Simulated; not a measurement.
Terminations of the (113) surface of silicon, measured from the surface '1 pair of surface atoms bonded, H on every dangling bond'. Atoms come from or go to: C: graphite, Cl: ½ Cl2(g), Ge: germanium, H: ½ H2(g), P: black phosphorus, Si: silicon. ΔE is the energy of forming the row's surface from that one (negative: more stable at these reservoirs); the vacuum level's shift is aligned on the shared bottom. No zero-point or thermal terms. These are constructed structures in small cells; real faces may alloy, dewet or reconstruct in larger ones, and not all known structures of the face are among them. Slabs of about 17 Å, Fermi-Dirac smearing of 0.025 eV. Bottom of the slabs: built like the top, H on every dangling bond, free. Relaxed from the named starts with such symmetry as they have, on meshes of like density; energies extrapolated to zero smearing; spin only where a row says so; no spin-orbit coupling, no U. Brackets mark spin-polarised runs, whose order is one that fits the cell. Where a second, spin-polarised start was run, the lower counts. A dash marks a value that is undefined for that row (no clear gap, or no work function of a gapped slab) or was not read reliably on its mesh.

The numbers are results of PBE (plane waves to 420 eV, PAW), not measurements.

| surface | atoms added per 1x1 | ΔE per 1x1 (eV) | slab gap (eV) | shift of the vacuum level (eV) | work function (eV) |
|---|---|---|---|---|---|
| 1 pair of surface atoms bonded, H on all but both atoms of one pair (paired Si at depth 0.0 Å) [spin start, no net moment] | -1 H | 0.99 | 0.46 | 0.16 | – |
| 1 pair of surface atoms bonded, Ge on one of 4 atoms of the third shell, H on every dangling bond | +0.5 Ge, -0.5 Si | 0.04 | 1.00 | 0.01 | – |
| 1 pair of surface atoms bonded, Ge on one of 4 atoms under the surface, no caps | +0.5 Ge, -2 H, -0.5 Si | [?] | 0.59 | 0.29 | – |
| 1 pair of surface atoms bonded, Cl on a paired Si at depth 0.0 Å, H on the other 3 dangling bonds | +0.5 Cl, -0.5 H | -0.79 | 1.00 | 0.45 | – |
| 1 pair of surface atoms bonded, Ge on all surface atoms, no caps | +2 Ge, -2 H, -2 Si | 1.18 | 0.55 | 0.05 | – |
| 1 pair of surface atoms bonded, P on one of 4 atoms under the surface, no caps [spin, 0.8 μB a cell] | -2 H, +0.5 P, -0.5 Si | 1.70 | – | 0.60 | 4.64 |
| 1 pair of surface atoms bonded, H on a one-bond Si at depth 0.4 Å, Cl on the other 3 dangling bonds | +1.5 Cl, -1.5 H | -2.26 | 1.01 | 0.98 | – |
| 1 pair of surface atoms bonded, P on one of 4 atoms under the surface, H on every dangling bond [spin start, no net moment] | +0.5 P, -0.5 Si | 0.23 | – | -0.46 | 3.40 |
| 1 pair of surface atoms bonded, Ge on one of 4 surface atoms, Cl on every dangling bond | +2 Cl, +0.5 Ge, -2 H, -0.5 Si | [?] | 1.01 | 1.25 | – |
| 1 pair of surface atoms bonded, C on one of 4 surface atoms, no caps (3 C–Si bonds formed) | +0.5 C, -2 H, -0.5 Si | 2.02 | 0.56 | 0.23 | – |
| 1 pair of surface atoms bonded, one H, on a paired Si at depth 0.0 Å [spin, 1.0 μB a cell] | -1.5 H | 1.41 | 0.38 | 0.28 | – |
| 1 pair of surface atoms bonded, H on a paired Si at depth 0.0 Å, Cl on the other 3 dangling bonds | +1.5 Cl, -1.5 H | -2.26 | 1.00 | 0.95 | – |

Question: Some entries are withheld; supply them.

Answer: 
- 1 pair of surface atoms bonded, Ge on one of 4 atoms under the surface, no caps, ΔE per 1x1 (eV): 1.66
- 1 pair of surface atoms bonded, Ge on one of 4 surface atoms, Cl on every dangling bond, ΔE per 1x1 (eV): -2.76
